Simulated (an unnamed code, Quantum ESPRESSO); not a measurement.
An unnamed-code input for a self-consistent single point of LiAg₃ (P6_3/mmc, 8 atoms in the cell) (DFT, LDA (PW92), plane waves, PAW files made with PBE):

Unnamed-code input:
```yaml
# LiAg3
crystal:
  lattice:
    - [5.626072, 0.000000, 0.000000]
    - [-2.813036, 4.872322, 0.000000]
    - [0.000000, 0.000000, 4.565203]
  atoms:
    - { symbol: Li, position: [0.333333, 0.666667, 0.750000] }
    - { symbol: Li, position: [0.666667, 0.333333, 0.250000] }
    - { symbol: Ag, position: [0.168070, 0.336140, 0.250000] }
    - { symbol: Ag, position: [0.831930, 0.663860, 0.750000] }
    - { symbol: Ag, position: [0.831930, 0.168070, 0.750000] }
    - { symbol: Ag, position: [0.168070, 0.831930, 0.250000] }
    - { symbol: Ag, position: [0.663860, 0.831930, 0.250000] }
    - { symbol: Ag, position: [0.336140, 0.168070, 0.750000] }
basis:
  ecutwfc: 30.9 Ry
kpoints:
  mp_grid: { grid: [5, 5, 5] }
hamiltonian:
  xc: lda
  pseudopotentials: { paw: { folder: ./paw }, kind: paw }
scf:
  occupations: { method: fermi_dirac, width: 0.01 Ry }
output:
  forces: true
  eigenvalues: true
  stress: true
```

Task: Give the Quantum ESPRESSO input for the same structure, mesh, smearing and functional.

Result: This is the input that was run; spellings and numerical settings could be chosen otherwise.

```fortran
&CONTROL
 calculation = 'scf'
 outdir = './out'
 pseudo_dir = './'
 tprnfor = .true.
 tstress = .true.
/
&SYSTEM
 ibrav = 4
 A = 5.6260724183
 C = 4.5652030000
 nat = 8
 ntyp = 2
 ecutwfc = 40
 ecutrho = 320
 occupations = 'smearing'
 smearing = 'fd'
 degauss = 0.0099958
/
&ELECTRONS
 conv_thr = 1.0d-9
 mixing_beta = 0.7
/
ATOMIC_SPECIES
Li     6.9400  li_lda_v1.4.uspp.F.UPF
Ag   107.8682  ag_lda_v1.4.uspp.F.UPF
ATOMIC_POSITIONS {angstrom}
Li    0.0000000000    3.2482144252    3.4239022500
Li    2.8130362091    1.6241072126    1.1413007500
Ag    0.0000000000    1.6377821953    1.1413007500
Ag    2.8130362091    3.2345394424    3.4239022500
Ag    4.2077114313    0.8188910977    3.4239022500
Ag   -1.3946752221    4.0534305401    1.1413007500
Ag    1.3946752221    4.0534305401    1.1413007500
Ag    1.4183609870    0.8188910977    3.4239022500
K_POINTS {automatic}
5 5 5  0 0 0
```

Basis settings and potentials, where a program has them, do not carry over. This input uses DFT, LDA (PZ), plane waves, GBRV 1.5 ultrasoft (LDA) pseudopotentials. LDA parametrisations can differ slightly between programs. The width in Ry is rounded to four decimals.

The starting cell comes from a database of computed structures (which also holds hypothetical and non-ambient phases and stackings), without a prior relaxation at this level. For this run, on top of that: lattice scaled by 0.98.
